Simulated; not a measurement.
# What Pb vacancy, symmetric start does to PbSe

The reference is a 24-atom supercell of PbSe in the rock salt structure (space group Fm-3m, No. 225; a = 6.1016 Å) at its relaxed geometry.

Modification: one Pb atom is removed, atoms relaxed at fixed cell.

Method: PBEsol, PAW, 420 eV (no spin-orbit coupling). Γ-centred 4×3×4 mesh, Fermi–Dirac width 0.01 eV.

| quantity | base | changed | shift |
|---|---|---|---|
| pressure | 0.0 GPa | -1.3 GPa | -1.3 GPa |
| gap of the supercell | 0.17 eV | zero | – |
| total moment of the cell | – | 0.0 μB | – |
| energy gained by relaxation | – | 0.11 eV | – |
| largest displacement of a host atom from its site in the perfect cell | – | 0.07 Å | – |
| mean distance from the defect site to its nearest host atoms | 3.05 Å | 3.11 Å | +0.06 Å |

The cell is small, so the values are those of an ordered compound at a high defect concentration; dilute-limit values will differ. A case with no gap was solved on a k-mesh chosen for an insulator, which is coarse for it. The defect started on the symmetric site and kept its symmetry, so it may sit on a saddle. With Pb present, leaving out spin-orbit coupling can change the band edges. Seeded moments were not kept for Pb vacancy. The defect cell is spin-polarised and ends with 0.0 μB. The zero or small gap of PbSe can change with the level of theory.
